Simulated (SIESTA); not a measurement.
Worked example: self-consistent single point of MgF2 (P1, 6 atoms in the cell) in SIESTA.

Method: SIESTA 5.4.2 with LDA PW92, numerical atomic orbitals DZP, PseudoDojo LDA standard norm-conserving potentials (rewritten from UPF to PSML).

The change in words: atoms moved at random. Reference geometry:
```
MgF2
1.0
    4.57943     0.00000     0.00000
    0.00000     4.66913     0.00000
    0.00000     0.00000     3.04935
Mg F
2 4
Direct
  0.50000   0.50000   0.50000
  0.00000   0.00000   0.00000
  0.78583   0.17982   0.50000
  0.21417   0.82018   0.50000
  0.28583   0.32018   0.00000
  0.71417   0.67982   0.00000
```

Reference input (self-consistent single point, DFT, LDA PW92, numerical atomic orbitals DZP, PseudoDojo LDA standard norm-conserving potentials (rewritten from UPF to PSML)): XC.functional = LDA; XC.authors = PW92; potentials = PseudoDojo LDA standard; PAO.BasisSize = DZP; PAO.EnergyShift = 0.01 Ry; MeshCutoff = 300 Ry; kgrid.MonkhorstPack = 6 6 9; OccupationFunction = FD; ElectronicTemperature = 10 K; MaxSCFIterations = 150; SCF.Mixer.Method = Broyden; SCF.Mixer.Weight = 0.25. This run's input differs from it in these lines:

```diff
@@ -18,8 +18,8 @@
 %block AtomicCoordinatesAndAtomicSpecies
-     4.326933309    4.411692250    2.881215344  1
-     0.000000000    0.000000000    0.000000000  1
-     6.800468004    1.586621001    2.881215344  2
-     1.853398613    7.236763499    2.881215344  2
-     2.473534695    2.825071249    0.000000000  2
-     6.180331922    5.998313250    0.000000000  2
+     4.433626830    4.404562955    2.847009556  1
+    -0.012600030    0.189438065    0.073805212  1
+     6.801220890    1.473390507    2.806712878  2
+     1.885495805    7.257401395    2.892745968  2
+     2.486212610    2.828230021    0.002339547  2
+     6.040719092    5.905429482    0.021032872  2
 %endblock AtomicCoordinatesAndAtomicSpecies
```

Output, abridged:

```
        iscf     Eharris(eV)        E_KS(eV)     FreeEng(eV)     dDmax    Ef(eV) dHmax(eV)
   scf:    1    -5910.702668    -5908.298882    -5908.298882  1.521192 -2.958175  5.024767
   scf:    2    -5909.611004    -5909.042119    -5909.042119  0.089496 -3.584419  3.343039
   scf:    3    -5909.287874    -5909.215306    -5909.215306  0.061332 -4.387781  1.397580
   scf:    4    -5909.239115    -5909.228996    -5909.228996  0.029237 -5.071242  0.093507
   scf:    5    -5909.229258    -5909.229219    -5909.229219  0.003321 -5.085914  0.012654
   scf:    6    -5909.229249    -5909.229236    -5909.229236  0.000662 -5.083865  0.005587
   scf:    7    -5909.229235    -5909.229236    -5909.229236  0.000165 -5.082762  0.008912
   scf:    8    -5909.229244    -5909.229241    -5909.229241  0.000424 -5.082028  0.001735
   scf:    9    -5909.229241    -5909.229241    -5909.229241  0.000074 -5.081695  0.000916
SCF Convergence by DM+H criterion
max |DM_out - DM_in|         :     0.0000742649
max |H_out - H_in|      (eV) :     0.0009156533
SCF cycle converged after 9 iterations

Using DM_out to compute the final energy and forces

siesta: E_KS(eV) =            -5909.2292

siesta: E_KS - E_eggbox =     -5909.2292

siesta: Atomic forces (eV/Ang):
     1   -0.879207   -0.011404    0.338152
     2    0.492395   -1.346443   -0.744060
     3   -0.383249    0.487291    0.674006
     4   -0.331014    0.131503    0.094345
     5    0.206886    0.119931   -0.085883
     6    0.896082    0.618043   -0.276656
   Tot    0.001894   -0.001079   -0.000096
   Max    1.346443
   Res    0.567494    sqrt( Sum f_i^2 / 3N )
   Max    1.346443    constrained

   [... lines left out ...]
siesta: FreeEng =     -5909.229241
siesta: Cell volume =         65.201039 Ang**3
siesta:         -68.66259126        -99.92339054  kBar
   [... lines left out ...]
   4  7.435   1.797   0.044   2.074   2.000   2.075  -0.204  -0.160  -0.202
   [... 5 lines left out ...]

mulliken: Qtot =       48.000

Mulliken Atomic Populations:
Atom #   charge [q] valence [e]  Species
     1     0.915924    9.084076  Mg
     2     0.906773    9.093227  Mg
     3    -0.472706    7.472706  F
     4    -0.434536    7.434536  F
     5    -0.459169    7.459169  F
     6    -0.456286    7.456286  F
 Total    -0.000000
```

The run converged in 9 iterations. Against the reference run the free energy goes up by 30.4 meV/atom, the pressure goes from -8.76 to -6.87 GPa, the largest force goes from 0.113 to 1.615 eV/Å and the gap on the mesh goes from 6.566 to 6.397 eV.

The starting cell comes from a database of computed structures (which also holds hypothetical and non-ambient phases and stackings), without a prior relaxation at this level. Its lattice was rescaled by a random factor within 2.5 % of one. For this run, on top of that: atoms moved at random. Values carry the incompleteness of an atom-centred basis. With a pressure of about -7 GPa the cell is away from its equilibrium volume at this level. Forces in this geometry exceed 1 eV/Å.
